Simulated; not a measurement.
# PtS2: isotropic strain +4.67 %

Consider PtS2 in the CdI2 type structure (space group P-3m1, No. 164; a = 3.5523 Å, c = 5.1280 Å; layered, stacked along the Cartesian z axis).

It is then changed as follows: the cell is scaled by 1.0467 in all directions, atoms relaxed at fixed cell.

The values are results of an electronic-structure code, r2SCAN+rVV10, PAW, cutoff 500 eV, spin-orbit coupling left out, not measurements. Settings: 11×11×7 k-points, 0.05 eV Fermi–Dirac smearing. Band edges away from Γ are read at points of this mesh, not at the exact extrema, so the small shifts of the band gap and the direct gap, signs included, may be due to the sampling.

```tsv
quantity	base	changed	shift
space group	P-3m1 (No. 164)	P-3m1 (No. 164)	–
shortest interatomic distance	2.389 Å	2.436 Å	+0.0462 Å
energy relative to the base (free energy F)	0 meV/atom	+75 meV/atom	+75 meV/atom
band gap	0.80 eV	0.83 eV	+0.035 eV
gap character	indirect, Γ → k = (0, 0.273, 0.286) in the run's primitive reciprocal basis	indirect, k = (0, 0.182, 0.143) in the run's primitive reciprocal basis → k = (0, 0.273, 0.286) in the run's primitive reciprocal basis	–
smallest direct gap	1.05 eV	1.04 eV	-0.01 eV
width of the top valence band	2.50 eV	2.13 eV	-0.376 eV
```

Final structure:

```yaml
crystal:
  lattice:
    - [3.71819, 0.00000, 0.00000]
    - [-1.85909, 3.22004, 0.00000]
    - [0.00000, 0.00000, 5.36745]
  atoms:
    - { symbol: Pt, position: [0.00000, 0.00000, 0.00000] }
    - { symbol: S, position: [0.33333, 0.66667, 0.21435] }
    - { symbol: S, position: [0.66667, 0.33333, 0.78565] }
```

Spin-orbit coupling, missing from the scalar runs, can matter with Pt. Whether these cells are dynamically stable was not tested.
